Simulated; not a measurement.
A zone-centre phonon calculation of LiNbF6 (R-3, 8 atoms in the cell) with the program.

Computed with LDA (PW92), default PAW files made with PBE (plane waves).

```
LiNbF6
1.0
    2.57010     1.48385     4.57979
   -2.57010     1.48385     4.57979
    0.00000    -2.96770     4.57979
Li Nb F
1 1 6
Direct
  0.50000   0.50000   0.50000
  0.00000   0.00000   0.00000
  0.12815   0.75325   0.36355
  0.87185   0.24675   0.63645
  0.36355   0.12815   0.75325
  0.63645   0.87185   0.24675
  0.75325   0.36355   0.12815
  0.24675   0.63645   0.87185
```

Reference input (self-consistent single point, DFT, LDA (PW92), plane waves, default PAW files made with PBE): basis.ecutwfc = 420 eV; kpoints.mp_grid.grid = 6 6 6; hamiltonian.xc = lda; hamiltonian.pseudopotentials = {kind: paw} (the program's default PAW files); scf.occupations.method = fixed. This run's input differs from it in these lines:

```diff
@@ -27,6 +27,8 @@
     method: fixed
-output:
-  forces: true
-  eigenvalues: true
-  stress: true
+  convergence:
+    dr2_threshold: 1.0e-03 eV
+phonons:
+  method: dfpt
+  dielectric: true
+  rigid_motions: translations
```

Output (repeated stretches shortened):

```
SCF iter   1: F=—  HF=-9415.014067 eV  |F-HF|=—  |Δ(HF+E_count)|=         —  Δρ=2.13e-2  dr2=3.68e-1  ethr=1.77e-3  ⟨swp⟩=4.8  Hψ=15044  notcnv=0  defer=560
all-band conjugate gradients solve this SCF's bands
preconditioner: auto → Resta (q_TF=auto, 2.472 Å⁻¹)
SCF iter   2: F=—  HF=-9414.931683 eV  |F-HF|=—  |Δ(HF+E_count)|=   8.24e-2  Δρ=7.75e-3  dr2=4.67e-2  ethr=6.35e-4  ⟨swp⟩=2.2  Hψ=7195  notcnv=0  defer=560
   [... lines left out ...]
SCF iter   4: F=—  HF=-9414.919689 eV  |F-HF|=—  |Δ(HF+E_count)|=   1.49e-3  Δρ=4.47e-4  dr2=1.45e-4  ethr=7.87e-6  ⟨swp⟩=2.0  Hψ=7289  notcnv=0  defer=665
iter 5 did not close the SCF: its close was put off for the readings that it lacked (scf_convergence_deferred on its scf_iter line)
SCF iter   5: F=-9414.919694 eV  HF=-9414.919703 eV  |F-HF|=8.26e-6  |Δ(HF+E_count)|=   1.37e-5  Δρ=9.72e-5  dr2=1.20e-5  ethr=2.50e-7  ⟨swp⟩=1.0  Hψ=3901  notcnv=0  defer=665
SCF iter   6: F=-9414.919700 eV  HF=-9414.919700 eV  |F-HF|=2.91e-7  |Δ(HF+E_count)|=   2.51e-6  Δρ=2.84e-5  dr2=7.98e-7  ethr=2.08e-8  ⟨swp⟩=14.1  Hψ=34220  notcnv=0
SCF 1 converged in 6 iterations: F = -9414.919700 eV  dr2 = 7.98e-7
DFPT response loops at Γ: preconditioner auto → none (the input reference at scf.mixing.eps_inf says where Resta's filter doesn't serve); β = 0.50 …
Free energy (F): -9414.919700 eV
Internal energy: -9414.919700 eV  (E = F + TS)
E sigma→0 (E₀):  -9414.919700 eV
Fermi energy:    -0.175575 eV
--- Phonons (Γ-DFPT): 7 representative perturbations + reference, on 112 of 216 k-points (Σ response iterations 22) ---
  k mesh reduced under 1 symmetry operation, with k and −k counted as one. Each operation leaves every solved perturbation unchanged …
  ASR residual: 2.471e-2 → 0.000e0 eV/Å²; symmetrization residual: 3.250e-4 eV/Å²
   [... lines left out ...]
  k-mesh period / interband length: 32.7 Å / 0.97 Å = 33.91 at k = (0.0000, 0.0000, -0.5000), direct gap 5.252 eV — 14 or more, which is no proof of convergence
   [... lines left out ...]
        125.90      2             0.0000
        159.12      1             0.0000
        164.50      1             0.1025
   [... 15 lines left out ...]
  optical modes at Γ + LO–TO along q̂ = [0.0000, 0.0000, 1.0000]:
      ω (cm⁻¹)  modes    IR ((D/Å)²/amu)
        125.90      2             0.0000
        159.12      1             0.0000
        164.50      2             0.2049
   [... 11 lines left out ...]
```

The run converged in 6 iterations.  The full log also holds: “iter 5 did not close the SCF: its close was put off for the readings that it lacked (scf_convergence_deferred on its scf_iter line)”.

Summary of the result:
```
Quantity                                                                                                                                                                                             Value
----------------------------------------------------------------------------------------  ----------------------------------------------------------------------------------------------------------------
Free energy E − TS (on the zero of these files)                                                                                                                                              -9414.9197 eV
Top of the valence band (on the code's own zero)                                                                                                                                                  -0.18 eV
Gap on the k-point mesh                                                                                                                                                                            5.19 eV
Zone-centre frequencies (cm⁻¹; negative means imaginary)                                  0, 0, 0, 126, 126, 159, 164, 164, 183, 230, 230, 230, 274, 274, 276, 292, 292, 299, 478, 478, 516, 516, 528, 605
ε∞ at this k-point mesh, which may be far from converged in small-gap cells (xx, yy, zz)                                                                                                  2.41, 2.41, 2.40
Born charges at this mesh (mean of the diagonal, e)                                                                                 Li 1.38, Nb 4.99, F -1.06, F -1.06, F -1.06, F -1.06, F -1.06, F -1.06
```

The starting cell comes from a database of computed structures (which also holds hypothetical and non-ambient phases and stackings), without a prior relaxation at this level. Forces of 1.2 eV/Å remain on the fluorine atoms, so the frequencies are those of a strained geometry and not of the LDA equilibrium; the Nb–F stretching modes are the most affected. Its lattice was rescaled by up to half a per cent. The frequencies listed for the zone centre hold no LO-TO term.

Cost on one core of a shared machine: roughly 7 min.

Keys are those of the program.
